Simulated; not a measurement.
Consider a (001) superlattice of 10 layers of CaO and 2 of ZrC (both in the rock salt type), in-plane lattice that of CaO; the cell holds Ca10O10Zr2C2.

Level of theory: PBE (plane waves to 420 eV, PAW). No spin–orbit coupling. Its k-point mesh 11×11×2, Fermi–Dirac width 0.05 eV.

### Question
Predict its period.

### Answer
| Item | Value |
|---|---|
| period | 28.95 Å |
| in-plane lattice vector | 3.416 Å |
| strain of bulk ZrC held on this lattice, in plane and along the normal | +2.60 %, then -1.13 % |
